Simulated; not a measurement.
HfO2 with two functionals, tensor shear ε_xz = −1.42 %

Base system: HfO2 (space group P4_2/nmc, No. 137; a = 3.604 Å, c = 5.264 Å). Axes: x, y, z lie along a, b, c of the conventional cell.

(Cell as relaxed with PBE.)

Levels (PAW): PBE (420 eV, scalar-relativistic without spin-orbit coupling); r2SCAN (500 eV, scalar-relativistic without spin-orbit coupling).

Each level relaxes its own structure.

```json
[
 {"base": "volume per atom", "PBE": "11.40 Å³", "r2SCAN": "11.09 Å³"},
 {"base": "lattice parameter a", "PBE": "3.604 Å", "r2SCAN": "3.577 Å"},
 {"base": "band gap", "PBE": "4.67 eV", "r2SCAN": "5.27 eV"}
]
```

The change: tensor shear ε_xz = −1.42 % (engineering shear γ = -0.0284), atoms relaxed at fixed cell.

| quantity | PBE | r2SCAN |
|---|---|---|
| stress (xx, yy, zz, yz, xz, xy; compression positive) | (0.61, 0.07, 0.43, 0.00, 0.05, 0.00) GPa | … |
| largest internal atomic displacement | 0.044 Å | … |
| energy relative to the base (free energy F) | +0.1 meV/atom | … |

Question: Predict the r2SCAN column.

Answer: 
- stress (xx, yy, zz, yz, xz, xy; compression positive), r2SCAN: (0.55, 0.05, 0.42, 0.00, 0.49, 0.00) GPa
- largest internal atomic displacement, r2SCAN: 0.038 Å
- energy relative to the base (free energy F), r2SCAN: +0.5 meV/atom

PBE's largest internal atomic displacement lies 0.006 Å above r2SCAN's; PBE's energy relative to the base lies 0.4 meV/atom below r2SCAN's. Neither level is exact; r2SCAN is the comparison here, not a measurement.

With Hf present, leaving out spin-orbit coupling can change the band edges. The cells carry an imposed strain or load. Whether these cells are dynamically stable was not tested. This is not the structure that HfO2 has at room temperature and ambient pressure.
